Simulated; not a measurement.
cubic perovskite KMgF3, (001) cell (KMgF3 held in this type, which need not be the stable form; untilted and non-polar, as the cell's symmetry holds it, where a distortion can lie lower), on its own PBE lattice.

```xyz
5
Lattice="4.0539 0.0000 0.0000 0.0000 4.0539 0.0000 0.0000 0.0000 4.0539" Properties=species:S:1:pos:R:3 pbc="T T T"
K      0.0000     0.0000     0.0000
F      2.0269     2.0269     0.0000
Mg     2.0269     2.0269     2.0269
F      2.0269     0.0000     2.0269
F      0.0000     2.0269     2.0269
```

Values marked by level come from PBE (plane waves to 420 eV, PAW); PBE with spin-orbit coupling (plane waves to 420 eV, PAW); HSE06 (plane waves to 420 eV, PAW). Geometries and values that name no level are of the first. Values not marked SOC have no spin–orbit coupling; PBE gaps are too small against experiment. Its k-point mesh 8×8×8, Fermi–Dirac width 0.01 eV. HSE06 ran on meshes of its own (5×5×5); its edges and gaps are taken over the mesh and over extra points off it, mostly where PBE has its edges.

All levels ran on one geometry.

```tsv
level	mesh	gap (eV)	valence edge over the mean potential (eV)	conduction edge (eV)
PBE	8×8×8	6.96	-0.44	6.53
HSE06	5×5×5	?	?	?
PBE+SOC	8×8×8	6.95	-0.43	6.53
```

**Question.** What belongs in the gaps?

**Answer.** 
- HSE06, gap (eV): 9.18
- HSE06, valence edge over the mean potential (eV): -2.14
- HSE06, conduction edge (eV): 7.04
